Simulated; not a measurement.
Starting structure for the (100) surface of rock-salt TaC, O on half the C sites of the top plane, c(2x2) (bottom of the slab: a bare face, its two planes held).

```
CELL_PARAMETERS angstrom
      3.16473     3.16473     0.00000
     -3.16473     3.16473     0.00000
      0.00000     0.00000    27.50000
ATOMIC_POSITIONS crystal
  C  0.00000 0.00000 0.29711
  C  0.50000 0.50000 0.29711
  Ta 0.50000 0.00000 0.29711
  Ta 0.00000 0.50000 0.29711
  C  0.50000 0.00000 0.37848
  C  0.00000 0.50000 0.37848
  Ta 0.00000 0.00000 0.37848
  Ta 0.50000 0.50000 0.37848
  C  0.00000 0.00000 0.45986
  C  0.50000 0.50000 0.45986
  Ta 0.50000 0.00000 0.45986
  Ta 0.00000 0.50000 0.45986
  C  0.50000 0.00000 0.54123
  C  0.00000 0.50000 0.54123
  Ta 0.00000 0.00000 0.54123
  Ta 0.50000 0.50000 0.54123
  C  0.00000 0.00000 0.62261
  C  0.50000 0.50000 0.62261
  Ta 0.50000 0.00000 0.62261
  Ta 0.00000 0.50000 0.62261
  O  0.50000 0.00000 0.70289
  C  0.00000 0.50000 0.70289
  Ta 0.00000 0.00000 0.70289
  Ta 0.50000 0.50000 0.70289
```

Method: PBE (plane waves to 420 eV, PAW).

Model: 24-atom slab, 11.2 Å thick at the start, 9x9x1 mesh, Fermi-Dirac 0.1 eV, dipole correction, 8 atoms held, the rest relaxed; held to the start's symmetry, so lower structures may exist; no spin, no spin-orbit, no U. Held atoms (counted from 1): 1, 2, 3, 4, 5, 6, 7, 8.

### Question
Which atoms move most when this structure relaxes, how far, and what energy is gained?

### Answer
the energy falls by 0.86 eV. It is one candidate, not shown to be the stable structure of the face. Moves over a fifth of the largest (Å, atoms counted from 1):

```csv
atom,Δx,Δy,Δz
C22,0.00,0.00,0.20
O21,0.00,0.00,0.16
Ta23,0.00,0.00,-0.15
Ta24,0.00,0.00,-0.15
Ta19,0.00,0.00,-0.12
Ta20,0.00,0.00,-0.06
C13,0.00,0.00,-0.04
C14,0.00,0.00,-0.04
```

Path of the relaxation:

```
step  E − E_final (eV)  largest force component (eV/Å)
----  ----------------  ------------------------------
1                0.864                           2.553
2                0.225                           1.852
3                0.028                           0.394
4                0.005                           0.141
5                0.001                           0.064
6                0.000                           0.011
7                0.000                           0.011
```
